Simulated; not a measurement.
Take TiC in the rock salt structure (space group Fm-3m, No. 225; a = 4.3331 Å; relaxed with 0.1 eV smearing) as the base. Axes: x, y, z lie along the cube axes.

All numbers come from PBE/PAW, no spin-orbit coupling.

Strains are applied to the cell and any free atomic positions relax; under biaxial strain the out-of-plane vector relaxes too.

One change was made to it. Results:

```csv
quantity,base,after
shortest interatomic distance,216.7 pm,215.4 pm
energy relative to the base (free energy F),0 meV/atom,+5.4 meV/atom
```

Task: What was done to the base?
A) biaxial strain −1.25 %, plane normal [111], relaxed out of plane
B) biaxial strain −2.50 %, plane normal [111], relaxed out of plane
C) biaxial strain −1.67 %, plane normal [111], relaxed out of plane
D) biaxial strain −0.83 %, plane normal [111], relaxed out of plane

Result: A, biaxial strain −1.25 %, plane normal [111], relaxed out of plane. For comparison, the energy relative to the base in the other runs: biaxial strain −1.67 %, plane normal [111], relaxed out of plane gives +9.8 meV/atom; biaxial strain −2.50 %, plane normal [111], relaxed out of plane gives +22 meV/atom; biaxial strain −0.83 %, plane normal [111], relaxed out of plane gives +2.4 meV/atom.

Stability against distortions was not tested. All final runs are without spin polarisation.
